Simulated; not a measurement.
The parent structure is ZrC in the rock salt structure (space group Fm-3m, No. 225; relaxed with 0.1 eV smearing).

```yaml
crystal:
  lattice:
    - [0.00000, 2.33454, 2.33454]
    - [2.33454, 0.00000, 2.33454]
    - [2.33454, 2.33454, 0.00000]
  atoms:
    - { symbol: Zr, position: [0.00000, 0.00000, 0.00000] }
    - { symbol: C, position: [0.50000, 0.50000, 0.50000] }
```

Cartesian axes are those of the cell as printed.

Method: PBEsol/PAW, no spin-orbit coupling.

Strains are applied to the cell and any free atomic positions relax; under biaxial strain the out-of-plane vector relaxes too.

One change was made to it. Results:

```tsv
quantity	base	after
energy relative to the base (free energy F)	0 meV/atom	+44 meV/atom
```

Task: What was done to the base?
(A) biaxial strain −1.00 %, plane normal [001], relaxed out of plane
(B) biaxial strain −3.00 %, plane normal [001], relaxed out of plane
(C) biaxial strain +1.00 %, plane normal [001], relaxed out of plane

Result: B, biaxial strain −3.00 %, plane normal [001], relaxed out of plane. For comparison, the energy relative to the base in the other runs: biaxial strain +1.00 %, plane normal [001], relaxed out of plane gives +4.3 meV/atom; biaxial strain −1.00 %, plane normal [001], relaxed out of plane gives +4.6 meV/atom.

No phonon test of stability was made. The final runs are not spin-polarised.
